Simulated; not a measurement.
Consider BaZrO₃ in the cubic perovskite structure (space group Pm-3m, No. 221).

```xyz
5
Lattice="4.2272 0.0000 0.0000 0.0000 4.2272 0.0000 0.0000 0.0000 4.2272" Properties=species:S:1:pos:R:3 pbc="T T T"
Ba     0.0000     0.0000     0.0000
Zr     2.1136     2.1136     2.1136
O      2.1136     0.0000     2.1136
O      0.0000     2.1136     2.1136
O      2.1136     2.1136     0.0000
```

Cartesian axes are those of the cell as printed.

All numbers come from Kohn–Sham DFT with the PBE functional, run with PAW and 420 eV plane waves, no spin-orbit coupling.

Base values:

```
Item                             Value
-----------------------------  -------
Shortest interatomic distance  2.114 Å
```

Perturbation: the cell is compressed by 1.80 % along z with no lateral relaxation, atoms relaxed at fixed cell.

Q: What does the calculation give for the energy relative to the base and shortest interatomic distance after the change?

A: The energy goes up by 4.7 meV/atom; the shortest interatomic distance drops by 0.038 Å to 2.076 Å.

The cells carry an imposed strain or load. No phonon test of stability was made.
